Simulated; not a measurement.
Short convergence ladders for the (100) slab of TiO2 (cut from a parent of space group no. 136; 12 atoms in the cell)

```xyz
12
Lattice="4.5762 0.0000 0.0000 0.0000 2.9511 0.0000 0.0000 0.0000 22.6490" Properties=species:S:1:pos:R:3 pbc="T T T"
Ti     0.0000     0.0000    10.1804
Ti     2.2881     1.4756     7.8923
O      1.3958     0.0000     7.0000
O      0.8924     1.4756     9.2881
O      3.6839     1.4756    11.0728
O      3.1805     0.0000     8.7847
Ti     0.0000     0.0000    14.7567
Ti     2.2881     1.4756    12.4685
O      1.3958     0.0000    11.5762
O      0.8924     1.4756    13.8643
O      3.6839     1.4756    15.6490
O      3.1805     0.0000    13.3609
```

Base method: PBE, PAW files (plane waves).

Base settings: basis.ecutwfc = 30.9 Ry; kpoints.mp_grid.grid = 4 7 1; hamiltonian.xc = pbe; hamiltonian.pseudopotentials = {kind: paw} (the program's default PAW files); scf.occupations.method = fermi_dirac; scf.occupations.width = 0.0037 Ry.

The count of work is k-points × plane waves × bands × iterations; it is no time. 

**The vacuum**

The mesh stays at the base's, so the ladder's end is converged at best in this setting alone.

Only quantities that move along the ladder and can be compared are tabulated.

```tsv
vacuum between outermost atoms (Å)	free energy less the last step's (meV/atom)	largest difference of a force vector from the last step's (eV/Å)	gap on the mesh (eV)	count of work / last
3.0	-7.63	0.111	2.297	0.32
4.0	-1.84	0.024	2.328	0.35
5.0	-0.45	0.006	2.319	0.40
6.0	-0.11	0.002	2.316	0.35
7.0	0.01	0.000	2.316	0.40
8.0	-0.02	0.000	2.316	0.43
10.0	0.01	0.000	2.315	0.48
12.0	0.01	0.000	2.315	0.57
14.0	0.00	0.000	2.315	0.63
17.0	0.02	0.001	2.315	0.66
20.0	0.01	0.000	2.315	0.74
25.0	0.02	0.000	2.315	0.87
30.0	0.00	0.000	2.315	1.0
```

Smallest vacuum between outermost atoms (Å) that holds the forces within 0.01 eV/Å of the last step, with all finer ones: 5.0, at 0.40 of the last step's count of work; the step before is off by 0.024 eV/Å.

Smallest vacuum between outermost atoms (Å) that holds the gap on the mesh within 0.01 eV of the last step, with all finer ones: 5.0, at 0.40 of the last step's count of work; the step before is off by 0.012 eV.

Smallest vacuum between outermost atoms (Å) that holds the free energy within 1 meV/atom of the last step, with all finer ones: 5.0, at 0.40 of the last step's count of work; the step before is off by 1.8 meV/atom.

**The plane-wave cutoff**

The mesh stays at the base's, so the ladder's end is converged at best in this setting alone.

Only quantities that move along the ladder and can be compared are tabulated.

| basis.ecutwfc | free energy less the last step's (meV/atom) | largest difference of a force vector from the last step's (eV/Å) | gap on the mesh (eV) | count of work / last |
|---|---|---|---|---|
| 15.4 Ry | 3289.12 | 0.352 | 2.500 | 0.11 |
| 18.4 Ry | 1060.84 | 0.459 | 2.381 | 0.15 |
| 21.7 Ry | 281.26 | 0.110 | 2.311 | 0.18 |
| 26.1 Ry | 35.01 | 0.012 | 2.313 | 0.28 |
| 30.9 Ry | 3.38 | 0.001 | 2.315 | 0.35 |
| 37.1 Ry | 0.92 | 0.001 | 2.315 | 0.47 |
| 46.3 Ry | 0.28 | 0.000 | 2.315 | 0.65 |
| 61.7 Ry | 0.00 | 0.000 | 2.315 | 1.0 |

Coarsest basis.ecutwfc that holds the gap on the mesh within 0.02 eV of the last step, with all finer ones: 21.7 Ry, at 0.18 of the last step's count of work; the step before is off by 0.066 eV.

Coarsest basis.ecutwfc that holds the free energy within 5 meV/atom of the last step, with all finer ones: 30.9 Ry, at 0.35 of the last step's count of work; the step before is off by 35 meV/atom.

Coarsest basis.ecutwfc that holds the forces within 0.01 eV/Å of the last step, with all finer ones: 30.9 Ry, at 0.35 of the last step's count of work; the step before is off by 0.012 eV/Å.

On the base run: the starting cell has typed, rounded lattice constants, without a prior relaxation at this level. The slab is cut from that crystal, and its faces are unrelaxed. Its lattice was rescaled by up to half a per cent. Spin polarisation is off, though cut faces can carry moments; a gap of a slab can lie between surface states. In the base run, forces exceed 1 eV/Å.

Keys are those of the program.
